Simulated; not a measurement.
The starting structures come from a database of crystals and need not be the phases stable at ambient conditions.

 Where the default PAW files enter, the runs use the earlier of the program's two default sets.

Input:

```
CELL_PARAMETERS angstrom
      4.70860     0.00000     0.00000
      0.00000     6.65897     0.00000
      0.00000     3.32948     3.32948
ATOMIC_POSITIONS crystal
  Si 0.33758 0.83758 0.50000
  Si 0.83758 0.66242 0.00000
  Si 0.66242 0.33758 0.82484
  Si 0.16242 0.16242 0.67516
  Ru 0.62941 0.12941 0.50000
  Ru 0.12941 0.37059 0.00000
  Ru 0.37059 0.62941 0.24118
  Ru 0.87059 0.87059 0.25882
```

Space group of this cell: P2_13. The cell is taken as given.

The current runs along the normal of the first two printed vectors, the (110) plane. All runs by the program, plane waves and PAW, without spin-orbit coupling; the base is r2SCAN.

```tsv
run	mean pressure (GPa)	gap (eV)	mid-gap κ (1/Å)
base	-0.3	0.31	0.105
all lengths scaled by 0.98	17.8	0.32	0.101
all lengths scaled by 1.02	-13.8	0.29	0.107
lda in place of r2scan	-6.8	…	…
lengths across the current scaled by 0.98, ions clamped	11.3	0.27	0.095
lengths across the current scaled by 1.02, ions clamped	-9.7	…	…
lengths along the current scaled by 0.97, ions clamped	8.4	…	…
lengths along the current scaled by 1.03, ions clamped	-7.4	0.25	0.094
pbesol in place of r2scan	-2.4	0.23	0.087
```

### Question
Complete the blanks.

### Answer

- lda in place of r2scan, gap (eV): 0.22
- lda in place of r2scan, mid-gap κ (1/Å): 0.083
- lengths across the current scaled by 1.02, ions clamped, gap (eV): 0.28
- lengths across the current scaled by 1.02, ions clamped, mid-gap κ (1/Å): 0.116
- lengths along the current scaled by 0.97, ions clamped, gap (eV): 0.26
- lengths along the current scaled by 0.97, ions clamped, mid-gap κ (1/Å): 0.114
